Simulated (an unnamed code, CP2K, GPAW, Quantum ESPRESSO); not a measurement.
# CdGa₂Te₄ (P1, 7 atoms in the cell) computed with different codes at matched settings

Self-consistent single point, at a second geometry (atoms moved at random). First geometry:

```xyz
7
Lattice="-3.0592 3.0592 5.8594 3.0592 -3.0592 5.8594 3.0592 3.0592 -5.8594" Properties=species:S:1:pos:R:3 pbc="T T T"
Cd     0.0000     0.0000     0.0000
Ga     3.0592     0.0000     2.9297
Ga     0.0000     0.0000     5.8594
Te     4.4465     1.5614    -1.6081
Te     1.5614     1.6719     1.6081
Te    -1.3873     1.4978     4.2514
Te     1.4978     1.3873     7.4675
```

Second geometry:
```xyz
7
Lattice="-3.0592 3.0592 5.8594 3.0592 -3.0592 5.8594 3.0592 3.0592 -5.8594" Properties=species:S:1:pos:R:3 pbc="T T T"
Cd     0.0234    -0.0323    -0.0306
Ga     3.0508    -0.0075     2.8911
Ga     0.0381     0.0018     5.8519
Te     4.4404     1.6361    -1.5333
Te     1.5052     1.6677     1.5965
Te    -1.3945     1.4323     4.2592
Te     1.5142     1.4203     7.4732
```

Shared settings, as the unnamed code writes them: kpoints.mp_grid.grid = 3 3 3; scf.occupations.method = fixed. Potentials and cutoffs stand in the table.

| code | model | ΔF from the first geometry (meV/atom) | pressure (GPa) | largest force (eV/Å) | gap on the mesh (eV) | cutoff |
|---|---|---|---|---|---|---|
| unnamed code | LDA (PW92), PAW files made with PBE | 15.9 | 0.12 | 1.200 | 1.091 | default |
| Quantum ESPRESSO | LDA (PZ), GBRV 1.5 ultrasoft (LDA) pseudopotentials | 17.1 | 0.23 | 1.258 | 1.079 | 50 Ry |
| CP2K | LDA (Pade form), GPW, DZVP-MOLOPT-SR-GTH basis, GTH-PADE potentials (GTH_POTENTIALS) | 17.9 | 0.88 | 1.281 | 1.154 | grid 600 Ry |
| GPAW | LDA (Perdew-Wang 92), GPAW PAW datasets LDA (gpaw-data 1.0.1) | 16.1 | 0.03 | 1.244 | 1.098 | 600 eV |

Size of the force on each atom (eV/Å): Sizes of forces hide their directions.

```tsv
code	Cd1	Ga2	Ga3	Te4	Te5	Te6	Te7
unnamed code	0.108	0.298	0.938	1.200	0.304	0.551	0.319
Quantum ESPRESSO	0.114	0.308	0.974	1.258	0.324	0.594	0.372
CP2K	0.122	0.313	0.984	1.281	0.370	0.619	0.416
GPAW	0.103	0.306	0.971	1.244	0.270	0.575	0.311
```

Gaps are read on the mesh.

On the unnamed code's run: spin-orbit coupling is off.

The spread over the programs that give each value: ΔF from the first geometry within 2.0 meV/atom; pressure within 0.85 GPa; largest force within 0.081 eV/Å; gap on the mesh within 0.075 eV.

CP2K uses small atom-centred bases, whose incompleteness enters pressures, forces and empty levels differently from a plane-wave cutoff. The unnamed code's pressure is given at a fixed set of plane waves, as the other plane-wave codes print theirs; with its correction for the finite basis it is 0.16 GPa. The same LDA comes in different parametrisations, which differ slightly. In the force vectors, CP2K (by 0.107) lies more than 0.08 eV/Å from the median of the plane-wave programs.

The starting cell comes from a database of computed structures (which also holds hypothetical and non-ambient phases and stackings), without a prior relaxation at this level. Its lattice was rescaled by a random factor within 2.5 % of one. For this run, on top of that: atoms moved at random.

Keys are those of the unnamed code.
